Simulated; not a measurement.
Take TaN in the rock salt structure (space group Fm-3m, No. 225; a = 4.417 Å) as the base.

The other end (x = 1) is NbN in the rock salt structure (space group Fm-3m, No. 225): 10.80 Å³/atom, gap zero.

Computed with PBE, no SOC.

Modification: Nb replaces 66.7 % of the Ta, ordered in a cell of 6 atoms (starting symmetry Immm) and fully relaxed.

Tabulated Pauling electronegativity and covalent radius: Ta 1.50, 1.70 Å; Nb 1.60, 1.64 Å.

Starting cell:

```
CELL_PARAMETERS angstrom
      0.00000    -2.20993    -2.20993
     -4.41986     0.00000     0.00000
      2.20993     4.41986    -2.20993
ATOMIC_POSITIONS crystal
  N  0.00000 0.00000 0.00000
  N  0.33333 0.33333 0.66667
  N  0.66667 0.66667 0.33333
  Nb 0.00000 0.50000 0.00000
  Ta 0.33333 0.83333 0.66667
  Nb 0.66667 0.16667 0.33333
```

Question: How does this affect the deviation of the volume from the linear?

Answer: The deviation of the volume from the linear (Vegard-type) interpolation comes out as +0.2 %.

Question: What does the calculation give for the mixing energy after the change?

Answer: The mixing energy amounts to -0.02 eV/atom (to 0.01 eV only: unlike meshes or grids).

Each cell is one ordered arrangement of few atoms, which overstates ordering effects compared with a random alloy. No phonon test of stability was made. The final runs are not spin-polarised. This is not the structure that TaN has at room temperature and ambient pressure.
